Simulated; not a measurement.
We consider theta Al₂O₃ (model structure), described by rVV10 (plane waves, PAW).

Numerical settings: plane-wave cutoff 500 eV, 12×12×6 k mesh (along the axes of the cell as run), gaussian smearing 0.02 eV, scalar-relativistic PAW data made under PBE.

Cell (relaxed at this level):

```xyz
10
Lattice="1.4729 5.9676 0.0094 1.4729 -5.9676 -0.0094 0.0000 -1.3647 -5.5090" Properties=species:S:1:pos:R:3 pbc="T T T"
Al     1.4729     4.6125    -1.1211
Al     1.4729    -5.9771    -4.3880
Al     1.4729    -2.8180    -3.7722
Al     1.4729     1.4533    -1.7368
O      1.4729     2.8373    -4.9066
O      1.4729    -4.2020    -0.6025
O      1.4729     3.3052    -2.3767
O      1.4729    -4.6699    -3.1323
O      1.4729    -0.9541    -4.0912
O      1.4729    -0.4106    -1.4179
```

Task: What does this level give for the band gap?

Result: 
band gap: 4.40 eV (on the SCF k mesh)

Note: the relaxation could raise the start's symmetry but not lower it, so the cell can be a saddle point.

Static lattice: no zero-point or thermal effects.

A model structure was made by putting elements into a prototype or built by hand; it is no filed structure, need not be a known phase, and can be a saddle point held by its symmetry.
